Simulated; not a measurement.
Base system: CaSe in the rock salt structure (space group Fm-3m, No. 225; a = 5.958 Å). Axes: x, y, z lie along the cube axes.

Method: PBE, PAW, 420 eV (no spin-orbit coupling).

Now apply this change: the cell is scaled by 0.9800 in all directions, atoms relaxed at fixed cell.

Problem. Predict the stress tensor and what it implies for the stiffness.

Solution. Stress of the strained cell less that of the base (GPa, compression positive):
```
   3.29    0.00    0.00
   0.00    3.29    0.00
   0.00    0.00    3.29
```

Then B = −ΔP/(ΔV/V₀) with ΔV/V₀ = -0.0588 gives secant stiffness values (nonlinear terms included at this strain): B ≈ 56 GPa.

As a check, the harmonic strain energy −½ V₀ Δσ:ε is 16 meV/atom; the computed energy rise is 15 meV/atom.

Stability against distortions was not tested.
